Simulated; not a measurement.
Starting structure for Hf on the 1x1 (111) surface of rock-salt TiN (cut with top plane Ti), one in a 2x1 cell, started at the site 'bridge Ti-Ti (span 3.0 Å)'.

Host crystal: rock-salt TiN, a metal or without a clear band gap (PBE).

```xyz
15
Lattice="6.0060 0.0000 0.0000 -1.5015 2.6007 0.0000 0.0000 0.0000 26.5000" Properties=species:S:1:pos:R:3 pbc="T T T"
Ti     0.0000     1.7338     9.6605
Ti     3.0030     1.7338     9.6605
N      0.0000     0.0000    10.7709
N      3.0030     0.0000    10.7709
Ti     1.5015     0.8669    11.9919
Ti     4.5045     0.8669    11.9919
N      0.0000     1.7338    13.2500
N      3.0030     1.7338    13.2500
Ti     0.0000     0.0000    14.5081
Ti     3.0030     0.0000    14.5081
N      1.5015     0.8669    15.7291
N      4.5045     0.8669    15.7291
Ti     0.0000     1.7338    16.8395
Ti     3.0030     1.7338    16.8395
Hf     0.7508     0.4334    19.9395
```

Level of theory: PBE (plane waves to 420 eV, PAW).

Set-up: 15 atoms, 7.2 Å thick at the start under the adsorbate (thin: gaps and levels are the slab's own); mesh 5x10x1; 0.1 eV smearing; dipole correction on; 6 atoms held, the rest relaxed; start symmetry kept, larger cells not searched; spin-polarised, no spin-orbit, no U, no dispersion correction. Held atoms (counted from 1): 1, 2, 3, 4, 5, 6.

Which atoms move most when this structure relaxes, how far, and what energy is gained?

the energy falls by 1.17 eV. The run ends with a moment of 0.9 μB a cell, mainly on the held Ti layer at the slab's bottom face; Hf carries none. At the end Hf is bonded to two Ti at 2.74 Å, with the next Ti at 3.26 Å. In PBE it is, or lies within 0.03 eV of, the lowest of the starts that converged. Moves over a fifth of the largest (Å, atoms counted from 1):

```csv
atom,Δx,Δy,Δz
Hf15,-0.14,-0.08,-0.84
```

Path of the relaxation:

```json
[
 {"step": "1", "E − E_final (eV)": "1.174", "largest force component (eV/Å)": "1.896"},
 {"step": "2", "E − E_final (eV)": "0.733", "largest force component (eV/Å)": "1.771"},
 {"step": "3", "E − E_final (eV)": "0.370", "largest force component (eV/Å)": "1.449"},
 {"step": "4", "E − E_final (eV)": "0.123", "largest force component (eV/Å)": "0.870"},
 {"step": "5", "E − E_final (eV)": "0.013", "largest force component (eV/Å)": "0.249"},
 {"step": "6", "E − E_final (eV)": "0.004", "largest force component (eV/Å)": "0.175"},
 {"step": "7", "E − E_final (eV)": "0.000", "largest force component (eV/Å)": "0.040"},
 {"step": "8", "E − E_final (eV)": "0.000", "largest force component (eV/Å)": "0.006"}
]
```
